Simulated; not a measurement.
Subject: the surface energy of the W(110) slab, the mean of its two faces. Reaction: 9 W (bcc) → cell A.

A: a slab of W (bcc, Im-3m) cut along (110), 9 atoms, oblique cell of 3.18 × 2.76 Å (7.2 Å²), symmetry Cmmm, 17.9 Å thick under 16 Å of vacuum, in-plane vectors held at the crystal's; planes from bottom to top: W × 9; all atoms within 0.5 Å of the crystal's sites, so no reconstruction; spin state with PBE: run without spin.

Setting: static, neutral cells (PAW) whose structures rest at the PBE level. The program runs with its PAW set soft_1. Other levels take these structures. The lattices are those relaxed with PBE, so at other levels the solids can be strained, which adds to the spread. PBE was run with D3(BJ) dispersion and r2SCAN with D4, and these terms are taken off here; the other levels were run without dispersion. The runs are scalar-relativistic, without spin-orbit coupling.

Measured surface energy, not of this face alone: 3.27 J/m² (averaged over many facets (from liquid surface tension); sources disagree; as tabulated in arXiv:1904.00263). It is no value for one ideal face, so it sets the scale and ranks no level.

What do the levels (PBE, LDA, PBEsol, RPBE, r2SCAN) give beside the measured value?


```json
[
 {"Method": "PBE", "computed (J/m²)": "3.27", "computed less measured": "0.00"},
 {"Method": "LDA", "computed (J/m²)": "3.66", "computed less measured": "0.39"},
 {"Method": "PBEsol", "computed (J/m²)": "3.58", "computed less measured": "0.31"},
 {"Method": "RPBE", "computed (J/m²)": "3.09", "computed less measured": "-0.18"},
 {"Method": "r2SCAN", "computed (J/m²)": "3.55", "computed less measured": "0.28"}
]
```

The levels span 0.57 J/m², from RPBE (3.09) to LDA (3.66).
